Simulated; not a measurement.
Band offset of Si/GaP (110) on Si by the potential line-up, from a (110) superlattice of 4 layers of Si and 8 of GaP (both in the zinc blende type), in-plane lattice that of Si; the cell holds Si8Ga8P8. Offsets are the edge of GaP less that of Si.

Levels used, each named beside its values: PBE (plane waves to 420 eV, PAW); HSE06 (plane waves to 420 eV, PAW). Geometries and values that name no level are of the first. Spin–orbit coupling is left out; PBE gaps are too small against experiment. Its k-point mesh 6×5×1, Fermi–Dirac width 0.01 eV. HSE06 ran on meshes of its own (5×4×5); its edges and gaps are taken over the mesh and over extra points off it, mostly where PBE has its edges.

```tsv
quantity (eV)	Si	GaP
valence edge over the bulk's mean potential (HSE06)	4.333	3.038
conduction edge over the same (HSE06)	5.494	5.296
```

In the superlattice the mean electrostatic potential energy in GaP lies +0.904 eV against that in Si (PBE).

Q: Work out the offsets and the type of alignment.

A: Valence: 3.038 − (4.333) + (+0.904) = -0.39 eV. Conduction: 5.296 − (5.494) + (+0.904) = +0.71 eV. The junction is type I (straddling).
